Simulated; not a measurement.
The Bader charge of Ta in a series of structures.

Cell A: a slab of SiO2 (Fd-3m) cut along (111), 69 atoms, hexagonal cell of 10.55 Å (96.4 Å²), symmetry P1 within 0.02 Å, 12.3 Å thick under 16 Å of vacuum, in-plane vectors held at the crystal's; planes from bottom to top: H4O4 | Si8O12 | O4 | Si8O12 | C4H12 | Ta, its two faces unlike (dipole correction applied); added, foreign or displaced atoms, above the top plane and below the bottom plane and within the planes: three times H bound to 1 O at 0.97 Å; OH bound through O to 1 Si at 1.64 Å; four times CH3 bound through C to 1 Si at 1.86 Å; Ta with no bond to the solid, lying above the methyl groups, 5.32 Å from the nearest Si; the host is a cell whose start was taken from, or built on, an entry of a structure database, and that this text hasn't matched to a measured one; spin state with PBE: net moment 3.0 μB a cell, k-point mesh 3×3×1.
```
CELL_PARAMETERS angstrom
     10.55104     0.00000     0.00000
      5.27552     9.13747     0.00000
      0.00000     0.00000    28.15707
ATOMIC_POSITIONS crystal
  O  0.56155 0.32644 0.39175
  O  0.30698 0.56781 0.37358
  O  0.10363 0.16491 0.45482
  O  0.54949 0.58317 0.38960
  O  0.23321 0.96764 0.52264
  O  0.99308 0.22304 0.54127
  O  0.24662 0.21242 0.52425
  Si 0.48330 0.48676 0.36625
  Si 0.14292 0.15549 0.39873
  Si 0.14490 0.14200 0.51086
  Si 0.81863 0.80803 0.55276
  O  0.50618 0.47273 0.30846
  H  0.60595 0.42421 0.29694
  O  0.57824 0.81823 0.37526
  O  0.31977 0.05802 0.39213
  O  0.16820 0.67205 0.45489
  O  0.55843 0.07893 0.37551
  O  0.21631 0.47872 0.52317
  O  0.97327 0.73772 0.52351
  O  0.23102 0.71939 0.54128
  Si 0.47275 0.99090 0.36280
  Si 0.14655 0.66266 0.39819
  Si 0.14721 0.65145 0.51086
  Si 0.81543 0.31059 0.54946
  O  0.42782 0.01141 0.30635
  H  0.50750 0.97707 0.28382
  O  0.08451 0.31990 0.37863
  O  0.81368 0.55298 0.37794
  O  0.67604 0.11015 0.45437
  O  0.04844 0.58533 0.38881
  O  0.71241 0.97855 0.53675
  O  0.48214 0.24337 0.52353
  O  0.74857 0.21033 0.52973
  Si 0.98366 0.49081 0.36315
  Si 0.65063 0.14953 0.39830
  Si 0.65433 0.13648 0.51119
  Si 0.31880 0.80935 0.54972
  O  0.98227 0.50604 0.30513
  H  0.07658 0.45755 0.28951
  O  0.06399 0.82766 0.37690
  O  0.80916 0.08068 0.37258
  O  0.66226 0.67561 0.45625
  O  0.06343 0.07933 0.37096
  O  0.73994 0.46649 0.52073
  O  0.48502 0.71324 0.52858
  O  0.73524 0.71501 0.54217
  Si 0.97843 0.99275 0.35530
  Si 0.65037 0.65713 0.39951
  Si 0.65494 0.64276 0.51214
  Si 0.31500 0.31198 0.54354
  O  0.96970 0.98935 0.29719
  H  0.06172 0.94927 0.28035
  C  0.85294 0.80110 0.61771
  H  0.74934 0.84836 0.63757
  H  0.92264 0.68778 0.62982
  H  0.90776 0.86292 0.62705
  C  0.77978 0.34239 0.61426
  H  0.66173 0.39834 0.62159
  H  0.83186 0.23879 0.63403
  H  0.82306 0.41076 0.62811
  C  0.32662 0.83648 0.61465
  H  0.21633 0.89983 0.62984
  H  0.38351 0.73076 0.63324
  H  0.38572 0.89549 0.62202
  C  0.31489 0.31373 0.60952
  H  0.20341 0.35755 0.62342
  H  0.38274 0.20278 0.62381
  H  0.35829 0.38206 0.62313
  Ta 0.66304 0.66773 0.71559
```

Cell B: a slab of SiO2 (Fd-3m) cut along (111), 69 atoms, hexagonal cell of 10.55 Å (96.4 Å²), symmetry P1 within 0.02 Å, 11.8 Å thick under 17 Å of vacuum, in-plane vectors held at the crystal's; planes from bottom to top: H4O4 | Si8O12 | O4 | Si8O12 | C3H9Ta | CH | H2, its two faces unlike (dipole correction applied); added, foreign or displaced atoms, above the top plane and below the bottom plane and within the planes: OH bound through O to 1 Si at 1.64 Å; three times H bound to 1 O at 0.97 Å; O bound to 2 Si at 1.63 Å; O bound to 2 Si at 1.63–1.66 Å; CH3Ta bound through Ta to 1 O at 2.22 Å and 1 Si at 2.50 Å; two times CH3 bound through C to 1 Si at 1.85 Å and others; the host is a cell whose start was taken from, or built on, an entry of a structure database, and that this text hasn't matched to a measured one; spin state with PBE: net moment 3.0 μB a cell, k-point mesh 3×3×1.
```xyz
69
Lattice="10.5510 0.0000 0.0000 5.2755 9.1375 0.0000 0.0000 0.0000 28.6038" Properties=species:S:1:pos:R:3 pbc="T T T"
O      7.8188     2.9394    10.4168
O      6.3566     5.1911    10.5057
O      2.4162     1.4356    12.8872
O      8.9758     5.2657    11.0435
O      7.2032     9.0197    14.9690
O     11.5239     2.3596    14.8880
O      3.5813     1.9563    15.2109
Si     7.8061     4.5498    10.1514
Si     2.5020     1.4546    11.2742
Si     2.2295     1.4092    14.4924
Si    12.9790     7.6353    15.4122
O      8.0198     4.8327     8.5496
H      8.7485     4.3575     8.1259
O     10.4900     7.4528    10.6227
O      3.7573     0.5347    10.8183
O      5.3283     5.8415    12.8357
O      6.4239     0.6793    10.7282
O      4.6915     4.3706    14.9284
O     14.0907     6.7479    14.5756
O      6.1371     6.5897    15.2357
Si    10.3815     9.0235    10.1996
Si     5.1638     6.0231    11.2343
Si     4.9203     5.8928    14.4045
Si    10.1520     2.9793    15.5189
O     10.2400     9.1593     8.5709
H     10.9628     8.7902     8.0440
O      2.7424     2.9841    10.7762
O     11.6245     5.0646    10.8739
O      7.5239     1.9042    12.8096
O      3.7213     5.4481    10.7494
O     12.7429     8.9970    14.5015
O      6.2282     2.1674    15.0829
O      8.8815     2.0486    15.0836
Si    13.0271     4.5104    10.2742
Si     7.7035     1.5379    11.2385
Si     7.5240     1.4887    14.3801
Si     7.4433     7.5179    15.5711
O     12.8519     4.5638     8.6418
H      3.0391     4.2196     8.1197
O      5.2917     7.6014    10.8658
O      9.0548     0.6539    11.0396
O     10.5136     6.2326    12.9605
O      1.1315     0.8593    10.6356
O      9.9545     4.4981    14.9231
O      8.7823     6.8754    14.8706
O     11.4187     6.7203    15.3752
Si    15.6217     9.1202    10.3215
Si    10.3917     6.0076    11.3539
Si    10.1385     6.0584    14.5220
Si     4.8632     2.8935    15.6146
O     15.3065     9.1340     8.7097
H      5.4588     8.8070     8.1312
C     12.6599     6.0358    19.2649
H     11.9788     5.3417    19.7902
H     13.6661     5.5957    19.2292
H     12.7291     6.9630    19.8870
C     10.2544     3.0328    17.3703
H      9.3256     3.4318    17.8001
H     10.4119     2.0249    17.7779
H     11.0879     3.6705    17.6985
C      7.6485     7.5883    17.4137
H      6.7720     8.0545    17.8843
H      7.7621     6.5800    17.8346
H      8.5376     8.1731    17.6912
C      4.9414     3.0551    17.4605
H      4.0226     3.5114    17.8527
H      5.0671     2.0716    17.9335
H      5.7889     3.6862    17.7602
Ta    11.8446     6.9694    17.5377
```

Cell C: a slab of SiO2 (Fd-3m) cut along (111), 69 atoms, hexagonal cell of 10.55 Å (96.4 Å²), symmetry P1 within 0.02 Å, 10.0 Å thick under 16 Å of vacuum, in-plane vectors held at the crystal's; planes from bottom to top: H4O4 | Si8O12 | O4 | Si8HO12 | C4H11Ta, its two faces unlike (dipole correction applied); added, foreign or displaced atoms, above the top plane and below the bottom plane and within the planes: two times O bound to 2 Si at 1.63 Å; CH3SiTaO (Ta inserted into an Si–O bond) bound through O to 1 Si at 1.64 Å; two times OH bound through O to 1 Si at 1.64 Å; three times O bound to 2 Si at 1.62–1.64 Å; two times H bound to 1 O at 0.97 Å; three times CH3 bound through C to 1 Si at 1.86 Å; the host is a cell whose start was taken from, or built on, an entry of a structure database, and that this text hasn't matched to a measured one; spin state with PBE: net moment 3.0 μB a cell, k-point mesh 3×3×1.
```xyz
69
Lattice="10.5510 0.0000 0.0000 5.2755 9.1375 0.0000 0.0000 0.0000 25.7500" Properties=species:S:1:pos:R:3 pbc="T T T"
O      7.5196     3.0288    11.0033
O      6.1712     5.3090    11.0520
O      2.1507     1.4034    12.7255
O      8.8283     5.3233    10.6336
O      8.0239     8.8511    14.6993
O     11.9543     1.9977    15.1713
O      4.0181     1.9897    14.5364
Si     7.4274     4.5279    10.3750
Si     2.4044     1.4091    11.1215
Si     2.5713     1.2806    14.2849
Si    12.2365     7.8385    16.0047
O      7.1136     4.4903     8.7633
H      7.8309     4.1782     8.1938
O     10.4250     7.4559    10.9117
O      3.7658     0.5953    10.7915
O      4.4554     6.2261    12.8560
O      6.4223     0.6222    10.5821
O      5.4660     4.1885    14.2010
O     14.9483     6.1197    15.5742
O      6.6236     6.6447    14.2958
Si    10.3371     8.9367    10.2361
Si     4.7836     6.1366    11.2521
Si     5.2477     5.7957    14.2046
Si    10.5379     2.7753    15.4907
O     10.1421     8.8296     8.6102
H     10.8599     8.4056     8.1191
O      2.5659     2.9457    10.6162
O     11.4606     5.0090    10.9606
O      7.6148     1.1512    12.8690
O      3.5406     5.3986    10.5151
O     13.1652     8.9408    15.1477
O      6.6634     2.1012    15.1648
O      9.3031     2.0386    14.7026
Si    12.7848     4.4803    10.1855
Si     7.6481     1.4316    11.2748
Si     7.8807     1.2728    14.4628
Si     7.6853     7.3717    15.3122
O     12.4387     4.5840     8.5830
H      2.5995     4.3338     7.9770
O      4.9562     7.6393    10.6740
O      9.0597     0.9122    10.6629
O      9.9404     5.8373    12.9576
O      1.1470     0.6904    10.3906
O     10.6682     4.3399    15.0160
O      9.0043     6.4056    15.3745
O     11.5369     6.8743    14.8209
Si    15.5341     9.1452    10.0595
Si    10.1645     5.9141    11.3548
Si    10.3046     5.8596    14.5384
Si     5.2376     2.8806    15.1641
O     15.2940     9.1111     8.4362
H      5.4375     8.6891     7.9114
C     10.8768     8.7115    16.9735
H     10.1461     9.2126    16.3258
H     10.3435     7.9682    17.5832
H      6.0483     0.3153    17.6506
C     10.2595     2.7113    17.3273
H      9.3376     3.2440    17.5973
H     10.1679     1.6726    17.6736
H     11.0948     3.1785    17.8669
C      7.0365     7.5648    17.0435
H      6.1087     8.1549    17.0523
H      6.8342     6.5917    17.5114
H      7.7745     8.0909    17.6646
C      4.8419     3.2808    16.9394
H      3.8430     3.7412    17.0411
H      4.8314     2.3568    17.5332
H      5.5892     3.9531    17.3830
Ta    13.9769     6.3936    17.1311
```

Plane-wave PAW calculations with the program, its default PAW set, cutoff 420 eV. The structures are at rest with PBE, within the held lattices. Neutral cells; Fermi-Dirac smearing of at most 0.05 eV in the solids, energies taken to zero width. Larger cells are relaxed from a start prepared with the learned potential CHGNet, on a coarser mesh till forces fall under 0.03 eV/Å, which some starts already meet. No structure search was made; lower ones may exist. Spin-orbit coupling is left out. No search over spin orders was made beyond those shown. Values are for these cell sizes. A dispersion term ran beside these levels; it doesn't touch the electrons. Electrons of density maxima off the nuclei are shared among the atoms. Mean over the atoms, with the range where they differ; positive means electrons lost.

Task: Give the Bader charge of Ta (e) at the level PBE, cell by cell.

Result: 
| cell | PBE |
|---|---|
| A | 0.06 |
| B | 0.96 |
| C | 0.84 |

With PBE the value is lowest for A and highest for B.
